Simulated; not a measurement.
## The (10-12) surface of hexagonal (lonsdaleite) Si in its 1x1 cell, outermost plane spacing 0.19 Å in the ideal cut (one of several cuts of this face)

These are r2SCAN, at the PBE geometry (plane waves to 500 eV, PAW) values and carry that method's errors.

Slab: 22 atoms, 11.7 Å thick at the start; k 7x3x1, smearing 0.025 eV, dipole-corrected; single point; on the structure that PBE left under its start's symmetry; no spin (no spin-polarised run to compare, though such a face may carry moments), no spin-orbit, no U. The slab shows no gap over 0.04 eV on its mesh.

- surface energy (mean of both faces) = 1.99 J/m^2
- work function of the top face = 5.38 eV
- cost = very roughly 60 core-seconds
